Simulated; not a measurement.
# kesterite Cu2ZnSnS4: the defect Sn on the Cu site

Calculation: PBE, PAW (plane waves to 420 eV). Set-up: 64-site cell; 2×2×2 shifted k-points; start: the Cu(1) site; no spin–orbit coupling; no Hubbard U; the functional nearly closes the host's gap (0.05 eV); not converged in cell size.

Neighbours after relaxation, in Å: of the Sn atom: S 2.72, S 2.72, S 2.72, S 2.73.

| charge | moment (μB) | largest move off a lattice site (Å) |
|---|---|---|
| 0† | fractional | 0.41 |

† Not settled in this cell: fractional moment. Only the neutral charge was run, so there is no charge-transition level to give.

The run cost very roughly 80 core-minutes.
